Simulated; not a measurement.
System: 1T (CdI2-type) MgBr2. Method: PBE (PAW).

Numerical settings: plane-wave cutoff 500 eV, scalar-relativistic PAW data made under PBE.

Computed at the level's own relaxed cell.

Problem. Estimate the equilibrium volume per atom, lattice constant a and c axis length that the calculation returns.

Solution. 
equilibrium volume per atom: 31.55 Å³/atom
lattice constant a: 3.883 Å
c axis length: 7.249 Å

Note: the cell comes from a level without a dispersion term, which matters for the spacing of layers, chains or molecules; the volume lies 20 % above that of the published cell; the cell has widely spaced layers and the level no dispersion term, so their spacing and the moduli can rest on weak binding.

The computed numbers hold no vibrational or temperature effects.

Cost on a shared machine: about 120 core-seconds (a rough figure).
